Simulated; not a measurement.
# Sb2Te3 (1×1) on MgI2 (1×1), started at parallel, shifted by (2/3,1/3) (MgI2 octahedral (1T); facing atoms over hollows or bridges; layers strained to one cell)

Levels used, each named beside its values: PBE+D3(BJ) (plane waves to 420 eV, PAW); HSE06 (plane waves to 420 eV, PAW). Geometries and values that name no level are of the first. No spin–orbit coupling; with elements this heavy it can move edges by tenths of an eV. Its k-point mesh 9×9×1, Fermi–Dirac width 0.01 eV. HSE06 ran on meshes of its own (6×6×1); its edges and gaps are taken over the mesh and over extra points off it, mostly where PBE has its edges. A dipole correction is on.

The gap between facing atomic planes comes out as 3.33 Å, the step of the vacuum level across the stack (top less bottom) comes out as +0.13 eV and the interaction energy of the frozen layers is -17.3 meV/Å². The interaction energy without the D3 term at this geometry is +2.4 meV/Å², the PBE gap over the mesh and listed points off it is 1.07 eV, indirect (lowest direct gap 1.10 eV) and the valence and conduction edges under the vacuum level of the lower face comes out as 4.63 and 3.56 eV. The HSE06 gap at the same geometry comes out as 1.31 eV, the valence and conduction offsets, upper less lower, from the shift of the potential inside the sheets is +1.72 and -0.87 eV and the pair of offsets from the separate layers' vacuum levels comes out as +1.59 and -1.00 eV. The alignment is type I (straddling).

```xyz
8
Lattice="4.1333 0.0000 0.0000 -2.0667 3.5795 0.0000 0.0000 0.0000 31.9000" Properties=species:S:1:pos:R:3 pbc="T T T"
I      2.0667     1.1932     8.8366
Mg     0.0000     0.0000    10.5161
I      0.0000     2.3864    12.1943
Te     0.0000     0.0000    15.5205
Sb     0.0000     2.3864    17.2817
Te     2.0667     1.1932    19.3091
Sb     0.0000     0.0000    21.3388
Te     0.0000     2.3864    23.1029
```
